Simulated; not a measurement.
## Response to strain in BP

The parent structure is BP in the zinc blende structure (space group F-43m, No. 216).

```xyz
2
Lattice="0.0000 2.2741 2.2741 2.2741 0.0000 2.2741 2.2741 2.2741 0.0000" Properties=species:S:1:pos:R:3 pbc="T T T"
P      3.4112     3.4112     3.4112
B      0.0000     0.0000     0.0000
```

Cartesian axes are those of the cell as printed.

Strains are applied to the cell and any free atomic positions relax; under biaxial strain the out-of-plane vector relaxes too; under stress the whole cell relaxes.

All numbers come from PBE, no spin-orbit coupling, earlier PAW set.

Notes on the quantities. energy relative to the base: free energy F; pressure: mean of the normal stresses, compression positive.

```json
[
 {"change": "base", "energy relative to the base": "0 meV/atom", "shortest interatomic distance": "1.969 Å", "pressure": "0.00 GPa"},
 {"change": "biaxial strain −0.91 %, plane normal [001], relaxed out of plane", "energy relative to the base": "+2.4 meV/atom", "shortest interatomic distance": "1.960 Å", "pressure": "2.39 GPa"},
 {"change": "biaxial strain +1.79 %, plane normal [001], relaxed out of plane", "energy relative to the base": "+8.7 meV/atom", "shortest interatomic distance": "1.988 Å", "pressure": "-4.27 GPa"},
 {"change": "uniaxial strain ε_zz = −5.10 %", "energy relative to the base": "+34 meV/atom", "shortest interatomic distance": "1.937 Å", "pressure": "9.29 GPa"},
 {"change": "uniaxial strain ε_zz = −1.63 %", "energy relative to the base": "+3.4 meV/atom", "shortest interatomic distance": "1.959 Å", "pressure": "2.74 GPa"},
 {"change": "uniaxial stress, 2 GPa tension along z", "energy relative to the base": "+0.5 meV/atom", "shortest interatomic distance": "1.972 Å", "pressure": "–"}
]
```

Stability under load was not tested beyond the relaxation.
